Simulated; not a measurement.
**Defect calculation: C interstitial in NiAl (Pm-3m)**

Level of theory: PBE, PAW (plane waves to 420 eV). Details: 54-site cell; 4×4×4 shifted k-points; start: void with 2Al2Ni nearest; no Hubbard U; not converged in cell size; the relaxation kept the symmetry of the starting site; relaxed from one start, so a lower configuration may exist.

Neighbours after relaxation, in Å: of the C atom: Al 1.85, Al 1.85, Ni 1.98, Ni 1.98, Ni 1.98, Ni 1.98.

The name describes the start; the neighbours show where the added atom ended.

```csv
charge,moment (μB),point group,largest move off a lattice site (Å)
0,not spin-polarised,D4h,0.40
```

Point groups are those of the whole cell at tolerances of 0.03 and 0.1 Å ("near" where only the looser one holds); none is given for unsettled states.
